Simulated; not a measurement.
A computed series for Li2Se: response to strain

Consider Li2Se in the anti-fluorite structure (space group Fm-3m, No. 225; a = 6.0063 Å). Axes: x, y, z lie along the cube axes.

Strains are applied to the cell and any free atomic positions relax.

Calculations: PBE, no spin-orbit coupling.

Notes on the quantities. energy relative to the base: free energy F.

```csv
uniaxial strain ε_zz (%),energy relative to the base (meV/atom)
-3,3.5
-2.5,2.4
-2,1.5
-1.5,0.9
-1,?
-0.5,0.1
0,0.0
```

Question: Fit ΔE = Aε² + Bε³ (ε in %) to the rows shown and predict the withheld row.

Answer: Least squares on the printed values gives A = 0.373 and B = -0.0050 meV/atom (largest residual 0.0 meV/atom); this predicts 0.4 meV/atom, and the run gives 0.4 meV/atom, in agreement.

No phonon test of stability was made.
